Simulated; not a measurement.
## Unnamed-code run on SiOs (P2_13, 8 atoms in the cell): self-consistent single point

Computed with LDA (PW92), PAW files made with PBE (plane waves; the unnamed code).

This input was run:

Unnamed-code input:
```yaml
crystal:
  lattice:
    - [4.765990, 0.000000, 0.000000]
    - [0.000000, 4.765990, 0.000000]
    - [0.000000, 0.000000, 4.765990]
  atoms:
    - { symbol: Si, position: [0.164760, 0.335240, 0.664760] }
    - { symbol: Si, position: [0.335240, 0.664760, 0.164760] }
    - { symbol: Si, position: [0.664760, 0.164760, 0.335240] }
    - { symbol: Si, position: [0.835240, 0.835240, 0.835240] }
    - { symbol: Os, position: [0.877170, 0.622830, 0.377170] }
    - { symbol: Os, position: [0.622830, 0.377170, 0.877170] }
    - { symbol: Os, position: [0.377170, 0.877170, 0.622830] }
    - { symbol: Os, position: [0.122830, 0.122830, 0.122830] }
basis:
  ecutwfc: 420.0 eV
kpoints:
  mp_grid: { grid: [6, 6, 6] }
hamiltonian:
  xc: lda
  pseudopotentials: { paw: { folder: ./paw }, kind: paw }
scf:
  occupations: { method: fixed }
output:
  forces: true
  eigenvalues: true
  stress: true
```

Log, with long lists cut:

```
WARN dft: RAYON_NUM_THREADS=1 ignored (pool sized by the plan → 1); use --threads N
Pseudopotentials: kind: paw
Pseudopotential: Si, paw, valence charge 4
Pseudopotential: Os, paw, valence charge 16
Crystal: 8 atoms, lattice volume = 108.258 Å³
Basis set: ecut = 420 eV, 2103 PW (Γ)
Bands: 48, of which v1, the nominal top of the filled ones, is band 40 counted from 1 (39 counted from 0)
Symmetry: 12 space group operations
Space group: P213 (ITA 198), of the structure as read, at distance tolerance 4.8e-5 Å
k-points: 24 of 216 (time reversal used)
PAW frozen core: Si, regenerated for the run's functional, and the local potential with it
PAW frozen core: Os, regenerated for the run's functional, and the local potential with it
Initial density: superposition of atomic densities (chi_scale 0.1, normalization cell, long waves kept (reshape's long-wave potential 0.00 eV rms))
Initial wavefunctions: pseudopotential atomic-orbital guess
Eigensolver: davidson
Functional: x = slater, c = lda
SCF iter   1: F=—  HF=-46916.936409 eV  |F-HF|=—  |Δ(HF+E_count)|=         —  Δρ=5.88e-2  dr2=2.79e0  ethr=3.10e-3  ⟨swp⟩=4.8  Hψ=3902  notcnv=0  defer=141
all-band conjugate gradients solve this SCF's bands
preconditioner: auto → Resta (q_TF=auto, 2.594 Å⁻¹)
SCF iter   2: F=—  HF=-46916.196088 eV  |F-HF|=—  |Δ(HF+E_count)|=   7.40e-1  Δρ=3.24e-2  dr2=9.17e-1  ethr=3.10e-3  ⟨swp⟩=2.0  Hψ=1395  notcnv=0  defer=141
SCF iter   3: F=—  HF=-46915.875133 eV  |F-HF|=—  |Δ(HF+E_count)|=   3.21e-1  Δρ=5.45e-3  dr2=2.84e-2  ethr=1.15e-3  ⟨swp⟩=2.0  Hψ=1711  notcnv=0  defer=141
SCF iter   4: F=—  HF=-46915.865914 eV  |F-HF|=—  |Δ(HF+E_count)|=   9.22e-3  Δρ=1.33e-3  dr2=1.46e-3  ethr=3.55e-5  ⟨swp⟩=2.2  Hψ=1671  notcnv=0  defer=141
SCF iter   5: F=—  HF=-46915.865594 eV  |F-HF|=—  |Δ(HF+E_count)|=   3.20e-4  Δρ=2.21e-4  dr2=5.09e-5  ethr=1.82e-6  ⟨swp⟩=2.5  Hψ=1613  notcnv=0  defer=141
SCF iter   6: F=—  HF=-46915.865591 eV  |F-HF|=—  |Δ(HF+E_count)|=   3.52e-6  Δρ=5.82e-5  dr2=4.81e-6  ethr=6.37e-8  ⟨swp⟩=2.7  Hψ=1938  notcnv=0  defer=125
SCF iter   7: F=-46915.865590 eV  HF=-46915.865590 eV  |F-HF|=9.95e-9  |Δ(HF+E_count)|=   1.24e-6  Δρ=4.41e-6  dr2=1.74e-8  ethr=1.25e-10  ⟨swp⟩=10.3  Hψ=6257  notcnv=0
SCF 1 converged in 7 iterations: F = -46915.865590 eV  dr2 = 1.74e-8
SCF converged after 7 iterations
Free energy (F): -46915.865590 eV
Harris-Foulkes:  -46915.865590 eV  (|F-HF|=9.95e-9)
Internal energy: -46915.865590 eV  (E = F + TS)
E sigma→0 (E₀):  -46915.865590 eV
Fermi energy:    18.795434 eV
--- Per-component energies (eV) ---
  E_band       = -503.596090
  E_kinetic    = 2160.891726
  E_local      = -5615.753033  (includes V_loc(G=0)·N_el)
  E_nonlocal   = 907.146459
  E_hartree    = 2135.072631
  E_xc         = -1164.507591
  E_vxc        = -1190.277443  (∫ρ·V_xc dr)
  E_paw        = -37071.800014  (= ΣΔE_a)
  E_vpaw       = -1035.752986  (= ΣTr[D̂ρ^β])
  E_aug_tail   = 0.001960  (compensation charges beyond the density's cutoff)
  E_ewald      = -8268.706342
  E_core_change = 1.788615  (= ΣΔE_core)
  E_smearing   = -0.000000  (= −TS)
  E_closure    = 0.000000  (closes the sum)
  Σ components = -46915.865590   (vs F -46915.865590, Δ=0.00e0)
--- Forces (eV/Å), atoms counted from 1 ---
  atom   1  Si     0.01920457    -0.01920457     0.01920457
  atom   2  Si    -0.01920457     0.01920457     0.01920457
  atom   3  Si     0.01920457     0.01920457    -0.01920457
  atom   4  Si    -0.01920457    -0.01920457    -0.01920457
  atom   5  Os     0.04057858    -0.04057858     0.04057858
  atom   6  Os    -0.04057858     0.04057858     0.04057858
  atom   7  Os     0.04057858     0.04057858    -0.04057858
  atom   8  Os    -0.04057858    -0.04057858    -0.04057858
  max |Σ_I F_I| component: 7.63e-17 eV/Å
--- Stress (GPa, compression-positive) ---
       -6.769609       0.000000      -0.000000
        0.000000      -6.769609       0.000000
       -0.000000       0.000000      -6.769609
  P = ⅓ Tr σ = -6.7696 GPa (-67.696 kbar)
  The stress holds the Pulay correction. Without it, at fixed plane waves, as pw.x and ABINIT print it: P = -6.8305 GPa
--- Band table (eV; the first three rows and the last of 24) ---
  k-point 0: bands = ["-67.3574", "-67.3331", "-67.3331", "-67.3331", "-26.9492", "-26.9492", "-26.9492", "-26.7817", "-26.7817", "-26.7817", "-26.7803", "-26.6297", "-26.6297", "-26.5679", "-26.5679", "-26.5679", "5.4454", "10.0226", "10.0226", [...]
  k-point 1: bands = ["-67.3561", "-67.3371", "-67.3327", "-67.3308", "-26.9693", "-26.9535", "-26.9193", "-26.8106", "-26.7963", "-26.7835", "-26.7410", "-26.6276", "-26.6198", "-26.5757", "-26.5753", "-26.5651", "5.6598", "9.3495", "10.0318", [...]
  k-point 2: bands = ["-67.3527", "-67.3422", "-67.3317", "-67.3301", "-26.9772", "-26.9638", "-26.8846", "-26.8229", "-26.8223", "-26.7989", "-26.6951", "-26.6272", "-26.5992", "-26.5928", "-26.5851", "-26.5688", "6.2803", "8.3469", "10.0915", [...]
  k-point 23: bands = ["-67.3392", "-67.3392", "-67.3392", "-67.3392", "-26.9315", "-26.9315", "-26.9315", "-26.9315", "-26.7386", "-26.7386", "-26.7386", "-26.7386", "-26.5655", "-26.5655", "-26.5655", "-26.5655", "9.3176", "9.3176", "9.3176", [...]
```

The run converged in 7 iterations.

The starting cell comes from a database of computed structures (which also holds hypothetical and non-ambient phases and stackings), without a prior relaxation at this level. Spin-orbit coupling is off. With a pressure of about -7 GPa the cell is away from its equilibrium volume at this level. The unnamed code's pressure includes its estimate of the finite-basis (Pulay) stress.
